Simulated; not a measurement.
A set of related cells and their work function (top / bottom face where they differ).

Cell A: a slab of W (bcc, Im-3m) cut along (100), 28 atoms, square cell of 6.37 Å (40.5 Å²), symmetry P4/mmm within 0.02 Å, 9.2 Å thick under 16 Å of vacuum, in-plane vectors held at the crystal's; planes from bottom to top: W4 × 7; unreconstructed, with no sideways shifts of the atoms (clean W(100) takes a zigzag reconstruction on cooling, which is left out here); spin state with PBE: run without spin, k-point mesh 6×6×1.
```xyz
28
Lattice="6.3677 0.0000 0.0000 0.0000 6.3677 0.0000 0.0000 0.0000 25.5515" Properties=species:S:1:pos:R:3 pbc="T T T"
W      0.0000     0.0000     8.1562
W      3.1838     0.0000     8.1562
W      0.0000     3.1838     8.1562
W      3.1838     3.1838     8.1562
W      1.5919     1.5919     9.5702
W      4.7758     1.5919     9.5702
W      1.5919     4.7758     9.5702
W      4.7758     4.7758     9.5702
W      0.0000     0.0000    11.1979
W      3.1838     0.0000    11.1979
W      0.0000     3.1838    11.1979
W      3.1838     3.1838    11.1979
W      1.5919     1.5919    12.7758
W      4.7758     1.5919    12.7758
W      1.5919     4.7758    12.7758
W      4.7758     4.7758    12.7758
W      0.0000     0.0000    14.3536
W      3.1838     0.0000    14.3536
W      0.0000     3.1838    14.3536
W      3.1838     3.1838    14.3536
W      1.5919     1.5919    15.9813
W      4.7758     1.5919    15.9813
W      1.5919     4.7758    15.9813
W      4.7758     4.7758    15.9813
W      0.0000     0.0000    17.3953
W      3.1838     0.0000    17.3953
W      0.0000     3.1838    17.3953
W      3.1838     3.1838    17.3953
```

Cell B: a slab of W (bcc, Im-3m) cut along (100), 32 atoms, square cell of 6.37 Å (40.5 Å²), symmetry P4mm within 0.02 Å, 11.6 Å thick under 17 Å of vacuum, in-plane vectors held at the crystal's; planes from bottom to top: W4 × 6 | W4O2 | Zr2; added, foreign or displaced atoms, above the top plane and within the planes: two times ZrO bound through O to 5 W at 2.00–2.25 Å; spin state with PBE: run without spin, k-point mesh 6×6×1.
```xyz
32
Lattice="6.3677 0.0000 0.0000 0.0000 6.3677 0.0000 0.0000 0.0000 28.3179" Properties=species:S:1:pos:R:3 pbc="T T T"
W      0.0000     0.0000     8.1966
W      3.1838     0.0000     8.1966
W      0.0000     3.1838     8.1966
W      3.1838     3.1838     8.1966
W      1.5919     1.5919     9.5964
W      4.7758     1.5919     9.6049
W      1.5919     4.7758     9.6049
W      4.7758     4.7758     9.5964
W      0.0000     0.0000    11.2318
W      3.1838     0.0000    11.2318
W      0.0000     3.1838    11.2318
W      3.1838     3.1838    11.2318
W      1.5919     1.5919    12.7820
W      4.7758     1.5919    12.8252
W      1.5919     4.7758    12.8252
W      4.7758     4.7758    12.7820
W      0.0000     0.0000    14.3985
W      3.1838     0.0000    14.3985
W      0.0000     3.1838    14.3985
W      3.1838     3.1838    14.3985
W      1.5919     1.5919    15.8343
W      4.7758     1.5919    16.1172
W      1.5919     4.7758    16.1172
W      4.7758     4.7758    15.8343
W      0.0000     0.0000    17.7251
W      3.1838     0.0000    17.7251
W      0.0000     3.1838    17.7251
W      3.1838     3.1838    17.7251
Zr     1.5919     1.5919    19.8315
Zr     4.7758     4.7758    19.8315
O      1.5919     1.5919    17.8393
O      4.7758     4.7758    17.8393
```

Cell C: a slab of W (bcc, Im-3m) cut along (100), 32 atoms, square cell of 6.37 Å (40.5 Å²), symmetry P4mm within 0.02 Å, 13.2 Å thick under 16 Å of vacuum, in-plane vectors held at the crystal's; planes from bottom to top: W4 × 7 | Zr2 | O2; added, foreign or displaced atoms, above the top plane: two times ZrO bound through Zr to 4 W at 3.11 Å; spin state with PBE: run without spin, k-point mesh 6×6×1.
```xyz
32
Lattice="6.3677 0.0000 0.0000 0.0000 6.3677 0.0000 0.0000 0.0000 29.2735" Properties=species:S:1:pos:R:3 pbc="T T T"
W      0.0000     0.0000     8.1379
W      3.1838     0.0000     8.1379
W      0.0000     3.1838     8.1379
W      3.1838     3.1838     8.1379
W      1.5919     1.5919     9.5480
W      4.7758     1.5919     9.5474
W      1.5919     4.7758     9.5474
W      4.7758     4.7758     9.5480
W      0.0000     0.0000    11.1796
W      3.1838     0.0000    11.1796
W      0.0000     3.1838    11.1796
W      3.1838     3.1838    11.1796
W      1.5919     1.5919    12.7530
W      4.7758     1.5919    12.7565
W      1.5919     4.7758    12.7565
W      4.7758     4.7758    12.7530
W      0.0000     0.0000    14.3379
W      3.1838     0.0000    14.3379
W      0.0000     3.1838    14.3379
W      3.1838     3.1838    14.3379
W      1.5919     1.5919    15.9526
W      4.7758     1.5919    15.9458
W      1.5919     4.7758    15.9458
W      4.7758     4.7758    15.9526
W      0.0000     0.0000    17.4274
W      3.1838     0.0000    17.4274
W      0.0000     3.1838    17.4274
W      3.1838     3.1838    17.4274
Zr     1.5919     1.5919    19.5663
Zr     4.7758     4.7758    19.5663
O      1.5919     1.5919    21.3114
O      4.7758     4.7758    21.3114
```

Cell D: a slab of W (bcc, Im-3m) cut along (100), 32 atoms, square cell of 6.37 Å (40.5 Å²), symmetry P4mm within 0.02 Å, 11.1 Å thick under 16 Å of vacuum, in-plane vectors held at the crystal's; planes from bottom to top: W4 × 6 | W4O2 | Zr2; added, foreign or displaced atoms, above the top plane and within the planes: two times Zr bound to 4 W at 2.80 Å; two times O bound to 5 W at 2.04–2.27 Å; spin state with PBE: run without spin, k-point mesh 6×6×1.
```
CELL_PARAMETERS angstrom
      6.36767     0.00000     0.00000
      0.00000     6.36767     0.00000
      0.00000     0.00000    27.41252
ATOMIC_POSITIONS crystal
  W  0.00000 0.00000 0.29789
  W  0.50000 0.00000 0.29789
  W  0.00000 0.50000 0.29789
  W  0.50000 0.50000 0.29789
  W  0.25000 0.25000 0.34926
  W  0.75000 0.25000 0.34922
  W  0.25000 0.75000 0.34922
  W  0.75000 0.75000 0.34926
  W  0.00000 0.00000 0.40883
  W  0.50000 0.00000 0.40883
  W  0.00000 0.50000 0.40883
  W  0.50000 0.50000 0.40883
  W  0.25000 0.25000 0.46631
  W  0.75000 0.25000 0.46581
  W  0.25000 0.75000 0.46581
  W  0.75000 0.75000 0.46631
  W  0.00000 0.00000 0.52450
  W  0.50000 0.00000 0.52450
  W  0.00000 0.50000 0.52450
  W  0.50000 0.50000 0.52450
  W  0.25000 0.25000 0.58553
  W  0.75000 0.25000 0.57873
  W  0.25000 0.75000 0.57873
  W  0.75000 0.75000 0.58553
  W  0.00000 0.00000 0.64373
  W  0.50000 0.00000 0.64373
  W  0.00000 0.50000 0.64373
  W  0.50000 0.50000 0.64373
  Zr 0.25000 0.25000 0.70453
  Zr 0.75000 0.75000 0.70453
  O  0.25000 0.75000 0.65327
  O  0.75000 0.25000 0.65327
```

All numbers come from an electronic-structure code, plane waves with PAW, its PAW set soft_1, cutoff 420 eV, 500 eV for r2SCAN. The structures are at rest with PBE, within the held lattices; other levels are single points on them. Neutral cells; Fermi-Dirac smearing of at most 0.10 eV in the solids, energies taken to zero width. The lattices are those relaxed with PBE, so at other levels the solids can be strained, which adds to the spread. Larger cells are relaxed from a start prepared with the learned potential CHGNet, on a coarser mesh till forces fall under 0.03 eV/Å, which some starts already meet. No structure search was made; lower ones may exist. The runs are scalar-relativistic, without spin-orbit coupling. No Hubbard U is applied. No correction for cell size. A dispersion term ran beside these levels; it doesn't touch the electrons. Vacuum level less Fermi level; the slabs are metallic.

Q: Give the work function (top / bottom face where they differ) (eV) at the level r2SCAN, cell by cell.

A: 
| cell | r2SCAN |
|---|---|
| A | 4.07 |
| B | 2.46 / 4.07 |
| C | 7.93 / 4.05 |
| D | 2.56 / 4.08 |

With r2SCAN the top face's value is lowest for B and highest for C.

Q: Does the picture change with the functional?

A: 
```json
[
 {"system": "A", "PBE": "4.11"},
 {"system": "B", "PBE": "2.49 / 4.11"},
 {"system": "C", "PBE": "7.70 / 4.09"},
 {"system": "D", "PBE": "2.60 / 4.11"}
]
```

With PBE the top face's value is lowest for B and highest for C.
